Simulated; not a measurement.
# K₂PtCl₆ (model structure, started from the K2PtCl6 type, Fm-3m, No. 225, 9 atoms in the primitive cell; a is that of the conventional cubic cell): properties by level of theory

```tsv
level (code)	lattice parameter a (Å)	band gap (eV)
LDA	[?]	[?]
PBEsol	[?]	1.69
r²SCAN	[?]	2.05
r²SCAN+rVV10	[?]	1.95
```

**Question.** Complete the blanks.

**Answer.** 
- LDA, lattice parameter a (Å): 9.430
- LDA, band gap (eV): 1.46
- PBEsol, lattice parameter a (Å): 9.723
- r²SCAN, lattice parameter a (Å): 9.798
- r²SCAN+rVV10, lattice parameter a (Å): 9.661

Computed values are for a static lattice. Levels without +SOC have no spin–orbit coupling; where heavier elements are present it shifts gaps, mostly down, and can invert bands.  Each level is taken at its own relaxed cell. Cutoffs differ between the levels. The program's density-functional and Hartree–Fock values are scalar-relativistic unless marked +SOC, with PAW data made under PBE.

The program's density-functional and Hartree–Fock values are scalar-relativistic unless marked +SOC, with PAW data made under PBE.

Static lattice: no zero-point or thermal effects.

The starting cell was built from the prototype. K₂PtCl₆ is itself the known compound that gives this cubic structure type its name.
